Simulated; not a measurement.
Reference: GaAs (F-43m), PBE with spin-orbit coupling, rigid bands (plane waves, PAW); axes and stresses refer to this cell.

```
CELL_PARAMETERS angstrom
      0.00000     2.82931     2.82931
      2.82931     0.00000     2.82931
      2.82931     2.82931     0.00000
ATOMIC_POSITIONS crystal
  Ga 0.00000 0.00000 0.00000
  As 0.25000 0.25000 0.25000
```

The band gap comes out as 0.39 eV and the Seebeck coefficient, p-type 1e19 cm⁻³ is 242 μV/K. The hole conductivity mass is 0.41 mₑ.

Q: Change: biaxial stress in (111) of -1.2 GPa (compression positive). What happens to band gap, Seebeck coefficient, p-type 1e19 cm⁻³, hole conductivity mass?

A: band gap decreases to 0.27 eV; Seebeck coefficient, p-type 1e19 cm⁻³ shrinks to 226 μV/K; hole conductivity mass falls to 0.34 mₑ.

Q: Change: hydrostatic pressure of 7.2 GPa (compression positive). What happens to band gap, Seebeck coefficient, p-type 1e19 cm⁻³, hole conductivity mass?

A: band gap increases to 1.04 eV; Seebeck coefficient, p-type 1e19 cm⁻³ moves little, to 235 μV/K; hole conductivity mass drops to 0.37 mₑ.

Masses are for dilute carriers at 300 K, harmonic means over directions unless an axis is named. Seebeck coefficients are for the stated density at 300 K, with one relaxation time for all states and whether or not that doping can be reached. Cells and atoms were relaxed with PBEsol, and stresses and pressures are the targets of that relaxation; PBE itself gives a pressure of 3.1 GPa in the reference cell.  The structure type is held under load, also where the real crystal would transform.
